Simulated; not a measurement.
Start of a relaxation of (InP)7/(CdSe)7 zinc blende (110) superlattice on InP (CdSe held in this type, which need not be the stable form):

```xyz
28
Lattice="4.2148 0.0000 0.0000 0.0000 5.9557 0.0000 0.0000 0.0000 30.5552" Properties=species:S:1:pos:R:3 pbc="T T T"
In     0.0000     0.0000     0.0000
P      2.1074     1.4889     0.0000
In     2.1074     2.9779     2.1074
P      0.0000     4.4668     2.1074
In     0.0000     0.0000     4.2148
P      2.1074     1.4889     4.2148
In     2.1074     2.9779     6.3221
P      0.0000     4.4668     6.3221
In     0.0000     0.0000     8.4295
P      2.1074     1.4889     8.4295
In     2.1074     2.9779    10.5369
P      0.0000     4.4668    10.5369
In     0.0000     0.0000    12.6442
P      2.1074     1.4889    12.6442
Cd     2.1074     2.9779    14.8268
Se     0.0000     4.4668    14.8268
Cd     0.0000     0.0000    17.0844
Se     2.1074     1.4889    17.0844
Cd     2.1074     2.9779    19.3421
Se     0.0000     4.4668    19.3421
Cd     0.0000     0.0000    21.5997
Se     2.1074     1.4889    21.5997
Cd     2.1074     2.9779    23.8574
Se     0.0000     4.4668    23.8574
Cd     0.0000     0.0000    26.1150
Se     2.1074     1.4889    26.1150
Cd     2.1074     2.9779    28.3727
Se     0.0000     4.4668    28.3727
```

Level of theory: PBE (plane waves to 420 eV, PAW). Spin–orbit coupling is left out. Its k-point mesh 6×4×1, Fermi–Dirac width 0.01 eV.

Held fixed: cell quantities a, b, angles; free forces relaxed under 0.02 eV/Å.

Task: What does it relax into, and how much energy is released?

Result: The energy falls by 0.347 eV, and the end has space group Pmm2, which the start had and the run cannot lower.

```xyz
28
Lattice="4.2148 0.0000 0.0000 0.0000 5.9557 0.0000 0.0000 0.0000 30.6755" Properties=species:S:1:pos:R:3 pbc="T T T"
In     0.0000     0.0109     0.1052
P      2.1074     1.4484     0.0121
In     2.1074     2.9034     2.1264
P      0.0000     4.3894     2.1350
In     0.0000    -0.0695     4.2416
P      2.1074     1.4198     4.2395
In     2.1074     2.9061     6.3470
P      0.0000     4.3947     6.3470
In     0.0000    -0.0695     8.4525
P      2.1074     1.4198     8.4545
In     2.1074     2.9034    10.5676
P      0.0000     4.3894    10.5590
In     0.0000     0.0109    12.5889
P      2.1074     1.4484    12.6819
Cd     2.1074     2.8975    14.7668
Se     0.0000     4.5446    14.8728
Cd     0.0000     0.0349    17.1382
Se     2.1074     1.6244    17.1288
Cd     2.1074     3.0008    19.4086
Se     0.0000     4.5932    19.4071
Cd     0.0000     0.0232    21.6848
Se     2.1074     1.6157    21.6848
Cd     2.1074     3.0008    23.9609
Se     0.0000     4.5932    23.9624
Cd     0.0000     0.0349    26.2314
Se     2.1074     1.6244    26.2408
Cd     2.1074     2.8975    28.6027
Se     0.0000     4.5446    28.4967
```
